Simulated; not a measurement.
Functionals compared on the (100) surface of germanium, 2 pairs of surface atoms bonded, no caps (bottom of the slab: built like the top, H on every dangling bond, free), in the program (plane waves, PAW). The structure was relaxed with PBE; the other rows are single points on it. Cutoff 420 eV (500 eV for r2SCAN).

Slab: 40 atoms, 13.3 Å thick at the start with caps and adatoms (thin: gaps and levels are the slab's own); k 4x4x1, smearing 0.025 eV, dipole-corrected; 4 atoms held, the rest relaxed; start symmetry kept, larger cells not searched; no spin, no spin-orbit, no U. In PBE it is, or lies within 0.01 eV a 1x1 cell of, the lowest of the 2 structures of its composition computed so far; larger cells were not tried. These notes are the PBE run's.

```json
[
 {"functional": "PBE", "gap of the slab on its k-mesh (eV)": "0.40", "highest filled level below the top vacuum level (eV)": "4.67", "rough cost of the single point": "–"},
 {"functional": "r2SCAN", "gap of the slab on its k-mesh (eV)": "…", "highest filled level below the top vacuum level (eV)": "…", "rough cost of the single point": "around 30 core-minutes (rough)"}
]
```

Problem. Fill in the missing entries.

Solution. 
- r2SCAN, gap of the slab on its k-mesh (eV): 0.54
- r2SCAN, highest filled level below the top vacuum level (eV): 4.93

The program is an electronic-structure code.
